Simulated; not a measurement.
# How the TA phonon frequency at X of zinc-blende InN (metastable phase) moves with the method

No measured value is used here.

```json
[
 {"level (code)": "LDA", "value (cm⁻¹)": "118", "cell (Å³/atom)": "15.07"},
 {"level (code)": "PBE", "value (cm⁻¹)": "114", "cell (Å³/atom)": "16.09"},
 {"level (code)": "PBEsol", "value (cm⁻¹)": "115", "cell (Å³/atom)": "15.50"},
 {"level (code)": "PBE-D3(BJ)", "value (cm⁻¹)": "113", "cell (Å³/atom)": "15.75"},
 {"level (code)": "PBE0", "value (cm⁻¹)": "125", "cell (Å³/atom)": "15.46"}
]
```

LDA, PBE, PBEsol, PBE-D3(BJ): the solid has no gap at this level, which affects its response. PBE-D3(BJ): the dispersion coefficients are held fixed in the derivatives. Each level is taken at its own relaxed cell. K meshes differ between the levels. The program's density-functional and Hartree–Fock values are scalar-relativistic unless marked +SOC, with PAW data made under PBE.

The program is a code for electronic structure.
